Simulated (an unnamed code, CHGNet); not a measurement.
For SiNi2 (P6₃/mmc, No. 194, 6 atoms in the cell; start mp-507; a measured phase of this formula has another space group), the machine-learned potential CHGNet-r²SCAN (trained on r²SCAN data) gives:

- lattice parameter a = 3.888 Å
- c axis length = 4.872 Å

Task: What does PBE-D3(BJ) (plane waves, PAW; the unnamed code) give for the same quantities?

Result: 
- lattice constant a: 3.871 Å (falls by 0.4 %)
- lattice parameter c: 4.917 Å (rises by 0.9 %)

Changes are worked out from the printed values.

Unless a cell is named, each level is at its own relaxed cell (CHGNet-r²SCAN 10.63, PBE-D3(BJ) 10.63 Å³/atom).

The crystal itself was run without spin with PBE-D3(BJ); a magnetic state was not tried in these runs.

Caveats: the relaxation could not lower the start's symmetry, so the cell can be a saddle point above a distorted one (CHGNet-r²SCAN, PBE-D3(BJ)). The unnamed code's density-functional and Hartree–Fock values are scalar-relativistic unless marked +SOC, with PAW data made under PBE.

A start named mp-… is a Materials Project structure, which need not be a measured phase.
